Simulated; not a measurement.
# ScCo in the CsCl type structure (space group Pm-3m, No. 221; non-magnetic)

```cif
data_CoSc
_chemical_formula_sum 'Sc1 Co1'
_space_group_name_H-M_alt 'P 1'
_space_group_IT_number 1
_cell_length_a 3.07157
_cell_length_b 3.07157
_cell_length_c 3.07157
_cell_angle_alpha 90.000
_cell_angle_beta 90.000
_cell_angle_gamma 90.000
loop_
_space_group_symop_operation_xyz
  'x, y, z'
loop_
_atom_site_label
_atom_site_type_symbol
_atom_site_fract_x
_atom_site_fract_y
_atom_site_fract_z
_atom_site_occupancy
Sc1 Sc 0.50000 0.50000 0.50000 1
Co1 Co 0.00000 0.00000 0.00000 1
```

Calculations: PBEsol (PAW, no spin-orbit coupling). Γ-centred 15×15×15 mesh, Fermi–Dirac width 0.05 eV.

```yaml
volume_per_atom: 14.49 Å³
density: 5.95 g/cm³
band_gap: zero
total_energy: -3602.544 eV/atom (σ→0; compares only within this code and set-up)
```

No phonon test of stability was made. Starting moments died away, wholly or in part, for the base; another magnetic solution may exist. All final runs are without spin polarisation.
